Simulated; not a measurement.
# How the lattice parameter a of ZnS (P6₃mc, No. 186, 12 atoms in the cell; start mp-9946; 6H polytype, with six ZnS layers along c, not the two-layer wurtzite) moves with the method

No measured value is used here.

```tsv
level (code)	value (Å)
LDA	3.742
PBE	3.848
PBEsol	3.786
PBE-D3(BJ)	3.799
PBE-D4	3.800
r²SCAN	3.809
r²SCAN-D4	3.794
r²SCAN+rVV10	3.794
```

LDA, PBE, PBEsol, PBE-D3(BJ), PBE-D4, r²SCAN, r²SCAN-D4, r²SCAN+rVV10: the relaxation could not lower the start's symmetry, so the cell can be a saddle point above a distorted one. The program's density-functional and Hartree–Fock values are scalar-relativistic unless marked +SOC, with PAW data made under PBE.

A start named mp-… is a Materials Project structure, which need not be a measured phase.

The program is a quantum-chemistry and plane-wave code.
